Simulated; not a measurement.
Consider a (110) superlattice of 10 layers of MgSe and 6 of KF (both in the rock salt type), in-plane lattice that of MgSe; the cell holds Mg10Se10K6F6.

Level of theory: PBE (plane waves to 420 eV, PAW). Scalar-relativistic, without spin–orbit coupling; PBE gaps are too small against experiment. Its k-point mesh 6×5×1, Fermi–Dirac width 0.01 eV.

Task: Predict its period and gap.

Result: 
* **period**: 31.04 Å
* **in-plane lattice vector**: 3.895 Å
* **strain of bulk KF held on this lattice, in plane and along the normal**: +1.62 %, then -1.13 %
* **PBE gap of the superlattice over the mesh and listed points off it**: 1.74 eV
* **band offsets**: not given, since the middle of a layer isn't like its bulk (the averaged potential bends, or planes rumple or pair)
